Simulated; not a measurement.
# Fe3Pt, pressure series

The reference is Fe3Pt in the Cu3Au type structure (space group Pm-3m, No. 221; a = 3.671 Å; ferromagnetic).

Cell and atoms are relaxed at each pressure.

All numbers come from DFT with PBEsol, PAW potentials and a 420 eV plane-wave cutoff, without spin-orbit coupling.

```csv
pressure (GPa),volume per atom (Å³/atom)
-2,12.495
-1,12.429
0,12.366
0.3,12.347
0.7,12.323
1.5,?
3,12.186
5,12.070
7.5,11.922
```

Fit the third-order Birch–Murnaghan form P(V) = (3B₀/2)[(V₀/V)^(7/3) − (V₀/V)^(5/3)]·[1 + (3/4)(B₀′ − 4)((V₀/V)^(2/3) − 1)] (squares taken in P) to the rows shown and predict the withheld row.

Least squares on the printed values gives V₀ = 12.367 Å³/atom, B₀ = 200 GPa, B₀′ = 1.5; this predicts 12.275 Å³/atom, and the run gives 12.274 Å³/atom, in agreement.

The magnetic state is the one reached from the starting moments; the real material's order can differ, and small cells can't hold many antiferromagnetic ones. Load acts through the strain it causes; cell and atoms are relaxed under it. Stability against distortions was not tested. No other phases were tried under pressure.
